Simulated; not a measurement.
# Response to strain in Bi

Base system: Bi (space group R-3m, No. 166; a = 4.472 Å, c = 11.265 Å (hexagonal axes); relaxed with 0.1 eV smearing). Axes: x lies along a and z along c of the hexagonal cell.

Strains are applied to the cell and any free atomic positions relax; under biaxial strain the out-of-plane vector relaxes too.

All numbers come from PBEsol-D3(BJ) (PAW; 420 eV plane waves; no spin-orbit coupling).

Candidates:
(a) uniaxial strain ε_xx = −2.77 %
(b) biaxial strain −4.39 %, plane normal [001], relaxed out of plane
(c) biaxial strain +3.97 %, plane normal [001], relaxed out of plane
(d) biaxial strain −3.28 %, plane normal [001], relaxed out of plane

Notes on the quantities. energy relative to the base: free energy F.

Question: Order them by energy relative to the base, highest first.

Answer: (b) biaxial strain −4.39 %, plane normal [001], relaxed out of plane (+19 meV/atom), (c) biaxial strain +3.97 %, plane normal [001], relaxed out of plane (+15 meV/atom), (d) biaxial strain −3.28 %, plane normal [001], relaxed out of plane (+12 meV/atom), (a) uniaxial strain ε_xx = −2.77 % (+6.3 meV/atom)

In (c) the atomic layers relax to equal spacing along c, so the pairing of layers that marks the A7 structure of Bi is lost; the other candidates keep it. No phonon test of stability was made.
